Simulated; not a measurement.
Worked calculations on one periodic cell of amorphous IGZO (In₁₂Ga₁₂Zn₁₂O₄₈): In12Ga12Zn12O48, 84 atoms, volume 1089.2 Å³, made by a melt-quench on the CHGNet potential and relaxed with DFT. O atoms were pushed apart under 1.9 Å during the dynamics, to hinder bonds among them. It is a model cell: composition and starting density were chosen by hand, and all elements were melted together. Calculation: PBE, scalar-relativistic without spin-orbit coupling (plane waves to 420 eV, PAW). Sampling: a 2×2×2 Γ-centred mesh; Fermi-Dirac width 0.02 eV; no spin polarisation. Its volume was relaxed, its shape was free, and it stands at a mean pressure of 0.1 GPa with stress components up to 0.2 GPa; the relaxation ran on the zone centre alone. Its density went from a set 5.84 to 5.74 g/cm³. The cell is small and was quenched far faster than a real film, so it is one sample of the glass.

Question: Count formal charges (In +3, Ga +3, Zn +2, O -2). What does the count lead one to expect at the Fermi level, and what does the calculation give?

Answer: 12 × (+3) + 12 × (+3) + 12 × (+2) + 48 × (-2) = 0. The charges balance, so the anion-derived valence states can be full and a gap can open. On this mesh the highest filled and lowest empty level lie 0.71 eV apart, the PBE gap of this cell.

The cell was scaled and its atoms relaxed again at each volume (the zone centre alone): 991.2 Å³, 8.11 GPa; 1089.2 Å³, 0.00 GPa; 1154.6 Å³, -0.51 GPa.

Question: What does −ΔP/Δ ln V give between the two ends, and can it be taken as the elastic bulk modulus?

Answer: Between the ends: −(-0.51 − 8.11) / ln(1154.6/991.2) = 56 GPa, but this is no elastic bulk modulus. The stretched cell pulls back by only 0.51 GPa and ends slightly lower in energy than the cell at 1089.2 Å³, though stretching one and the same structure from zero pressure would cost energy. Its atoms have rearranged into another structure of the glass, which relieved the tension and makes the slope too soft.
